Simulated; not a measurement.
Start from BeSe in the zinc blende structure (space group F-43m, No. 216; a = 5.129 Å).

One thing is altered: cell and atoms relaxed at a pressure of 1.5 GPa.

Levels (PAW): PBEsol (420 eV, no spin-orbit coupling); r2SCAN (500 eV, without spin-orbit coupling); HSE06 (420 eV, no SOC).

One geometry, relaxed with PBEsol, under each level:

Notes on the quantities. hole mass: degenerate bands, along [100].

| level | band gap | lowest conduction level above the VBM at special points | electron mass | hole mass | pressure |
|---|---|---|---|---|---|
| PBEsol | 2.43 eV | X 2.43 eV; U 3.61 eV; K 3.61 eV; L 4.36 eV | 0.83 mₑ along k, 0.26 mₑ across (at X) | 0.24, 0.45, 0.45 mₑ (at Γ) | 1.50 GPa |
| r2SCAN | 3.04 eV | X 3.04 eV; U 4.23 eV; K 4.23 eV; L 5.04 eV | 0.83 mₑ along k, 0.26 mₑ across (at X) | 0.25, 0.46, 0.46 mₑ (at Γ) | 3.22 GPa |
| HSE06 | 3.40 eV | X 3.40 eV; U 4.62 eV; K 4.62 eV; Γ 5.67 eV | – | – | – |

Single points use the geometry relaxed with PBEsol. Their cutoffs differ, which shifts pressures a little. The hybrid gap comes from the SCF mesh plus the semilocal run's edge points and a few special points and is an upper bound. Load acts through the strain it causes; cell and atoms are relaxed under it. Masses are band curvatures over ±0.01 Å⁻¹ around the edge. Along k means along the line from Γ to the band edge. Whether these cells are dynamically stable was not tested.
